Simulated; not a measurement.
# Ba2ZnN2: response to strain

The reference is Ba$_{2}$ZnN$_{2}$ (space group I4/mmm, No. 139; a = 4.1243 Å, c = 12.7942 Å). Axes: x, y, z lie along a, b, c of the conventional cell.

Strains are applied to the cell and any free atomic positions relax; under biaxial strain the out-of-plane vector relaxes too.

Calculations: PBEsol (PAW; 420 eV plane waves; no spin-orbit coupling).

Notes on the quantities. pressure: mean of the normal stresses, compression positive; energy relative to the base: free energy F.

| change | pressure | energy relative to the base | band gap | volume per atom |
|---|---|---|---|---|
| base | 0.00 GPa | 0 meV/atom | 0.42 eV | 21.76 Å³ |
| biaxial strain −0.78 %, plane normal [001], relaxed out of plane | 0.53 GPa | +0.8 meV/atom | 0.41 eV | 21.53 Å³ |
| isotropic strain −4.55 % | 10.9 GPa | +87 meV/atom | zero | 18.93 Å³ |
| isotropic strain −3.98 % | 9.3 GPa | +66 meV/atom | zero | 19.27 Å³ |

A case with no gap was solved on a k-mesh chosen for an insulator, which is coarse for it. Stability against distortions was not tested. All final runs are without spin polarisation. A zero or small gap of Ba2ZnN2 under isotropic strain −4.55 % and Ba2ZnN2 under isotropic strain −3.98 % can be the functional's error rather than a property of the material.
